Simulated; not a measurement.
# C vacancy + C vacancy + Zn interstitial in diamond

All values below come from PBE, PAW (plane waves to 420 eV). A supercell of 64 sites (2×2×2 repeats of a cell of 8 atoms) was used; the energies come from a 2×2×2 shifted sampling of its zone. Sites at the start: the C site; C 1.55 Å away; midway between the emptied sites. Finite-size correction: monopole term and site-potential alignment. Dielectric constants: PBE linear response of the host. Host gap at this level: 4.13 eV. Finite-size and sampling errors can reach tenths of an eV here. Levels are measured in PBE's own, too narrow, gap. Spin–orbit coupling is left out. Each state is the lowest found from its start.

Formation energies E_f are given with the Fermi level at the valence-band maximum. Chemical conditions: host crystal and elements as references (Δμ(C) = 0.14 eV, Δμ(Zn) = 0.00 eV; Zn taken from its element, since no compound that bounds it was computed at this level; only phases computed here count, gases as isolated molecules at 0 K). Reference phases: C: graphite, Zn: hcp Zn.

The name describes the start; the neighbours show where the atoms ended.

Charges with a result: +1, 0, −1, −2. Others weren't obtained, and one of them could lie lower, also by skipping a charge.

| charge | moment (μB) | point group | largest move off a lattice site (Å) | neighbours of the last Zn atom of the defect at the end (Å) | image correction with alignment (eV) | E_f, host crystal and elements as references (eV) | above the lowest spin state (eV) |
|---|---|---|---|---|---|---|---|
| +1* | quenched | D3d | 0.12 | C 2.04, C 2.04, C 2.04, C 2.04, C 2.04, C 2.04 | – | – | 0.00 |
| 0 | not spin-polarised | D3d | 0.11 | C 2.02, C 2.02, C 2.02, C 2.02, C 2.02, C 2.02 | 0.00 | 7.35 | 0.00 |
| 0 | 0.0 | D3d | 0.11 | C 2.02, C 2.02, C 2.02, C 2.02, C 2.02, C 2.02 | 0.00 | 7.35 | 0.00 |
| −1† | fractional | – | 0.11 | C 2.02, C 2.02, C 2.02, C 2.02, C 2.02, C 2.02 | 0.42 | – | 0.00 |
| −2† | fractional | – | 0.12 | C 2.03, C 2.03, C 2.03, C 2.03, C 2.03, C 2.03 | 1.58 | – | 0.00 |
| −2† | not spin-polarised | – | 0.12 | C 2.03, C 2.03, C 2.03, C 2.03, C 2.03, C 2.03 | 1.58 | – | 0.01 |

* At this level the carrier isn't localised at the defect: at charge +1 holes occupy the valence band. Such a state is shallow or no state of the defect, and this cell gives it no level.

† Not settled in this cell, so no level is given: charge −1: fractional moment, a level filled in part; charge −2: fractional moment, a level filled in part.

Point groups are those of the whole cell at tolerances of 0.03 and 0.1 Å ("near" where only the looser one holds); none is given for unsettled states.

Starting moments that weren't kept: charge +1 began with 1 μB and ended with 0.0; charge 0 began with 2 μB and ended with 0.0; charge −2 began with 2 μB and ended with 0.5.

Flagged in the runs: a doubtful potential alignment.

All states together cost around 22 core-minutes (rough).
